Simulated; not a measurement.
**Cs3Bi with two functionals, isotropic strain −1.85 %**

Take Cs$_{3}$Bi (space group Fm-3m, No. 225; a = 9.511 Å; a model cell, its experimental status unchecked) as the base.

(Cell as relaxed with PBE.)

Levels (PAW): PBE (420 eV, scalar-relativistic without spin-orbit coupling); r2SCAN (500 eV, no spin-orbit coupling).

Each level relaxes its own structure.

```tsv
base	PBE	r2SCAN
volume per atom	53.77 Å³	51.38 Å³
lattice parameter a	9.511 Å	9.368 Å
band gap	0.21 eV	0.81 eV
```

One thing is altered: an isotropic linear strain of −1.85 %; the atoms relax in the strained cell.

| quantity | PBE | r2SCAN |
|---|---|---|
| valley order (the lowest conduction-band minima on the path, energy above the VBM, named in the base's zone) | Γ 0.35 eV; X along ⟨100⟩ 1.13 eV | ? |
| pressure | 5.3 kbar | ? |
| mean gap deformation potential ΔEg/Δln V | -2.5 eV | ? |

Q: Given the PBE results, estimate those of r2SCAN.

A: 
- valley order (the lowest conduction-band minima on the path, energy above the VBM, named in the base's zone), r2SCAN: Γ 0.99 eV; X along ⟨100⟩ 1.45 eV
- pressure, r2SCAN: 6.6 kbar
- mean gap deformation potential ΔEg/Δln V, r2SCAN: -3.3 eV

Both order the valleys alike; PBE's pressure lies 1.3 kbar below r2SCAN's; PBE's mean gap deformation potential ΔEg/Δln V lies 0.8 eV above r2SCAN's. Neither level is exact; r2SCAN is the comparison here, not a measurement.

Spin-orbit coupling, missing from the scalar runs, can matter with Bi. No phonon test of stability was made.
